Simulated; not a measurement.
Take ZnInGaO$_{4}$ (space group R3m, No. 160; a = 3.3110 Å, c = 25.7622 Å (hexagonal axes)) as the base. This is an ordered model with Ga and Zn in separate layers; in the real crystal they share one site at random.

Computed with r2SCAN, scalar-relativistic without spin-orbit coupling, earlier PAW set.

For the base:

* **Valence-band top at Γ**: 0.00, 0.00, -0.60 eV
* **Pressure**: 0.00 GPa
* **Band gap**: 1.77 eV

Now apply this change: the cell is scaled by 1.0222 in all directions; the atoms relax in the strained cell.

Q: Predict the new valence-band top at Γ.

A: The valence-band top at Γ (three highest levels, from the VBM) becomes 0.00, 0.00, -0.46 eV (base: 0.00, 0.00, -0.60 eV).

Q: Predict the new pressure.

A: The pressure (mean of the normal stresses, compression positive) goes from zero to -10.23 GPa.

Q: What happens to the band gap?

A: The band gap falls by 0.25 eV to 1.52 eV.

Whether these cells are dynamically stable was not tested.
